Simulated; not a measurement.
# H2O on the 1x1 (11-20) surface of corundum (cut with top plane 3 O), one in a 1x1 cell, started at the site 'top O'

Host crystal: corundum, with a band gap (PBE, scalar-relativistic without spin-orbit coupling).

These are PBE with D3(BJ) dispersion (plane waves to 420 eV, PAW) values and carry that method's errors.

Set-up: 33 atoms, 6.6 Å thick at the start under the adsorbate (thin: gaps and levels are the slab's own); mesh 4x3x1; 0.01 eV smearing; dipole correction on; 13 atoms held, the rest relaxed; no symmetry held; no spin, no spin-orbit, no U. At the end it is bonded to Al + O. In D3-corrected PBE this state lies 0.05 eV over the lowest of the starts that converged ('top Al', where the adsorbate came apart).

energy of the end state, in which the adsorbate came apart, against H2O(g): -2.14 eV
gap of the slab on its k-mesh: 3.25 eV
highest filled level below the top vacuum level: 6.42 eV
change of the step from the bottom to the top vacuum level, against the clean slab: -0.49 eV
energy released by relaxation: 6.82 eV
height of the binding atom over the mean of the top host atoms: 1.16 Å
largest move of a host atom: 0.49 Å
caution: the clean host was not checked against rearrangement in a larger or rattled cell
note: in the relaxation the adsorbate left its starting site by 2.4 Å
cost: roughly 29 core-minutes

A negative adsorption energy means that the adsorbate is more stable on the surface than in its reference.
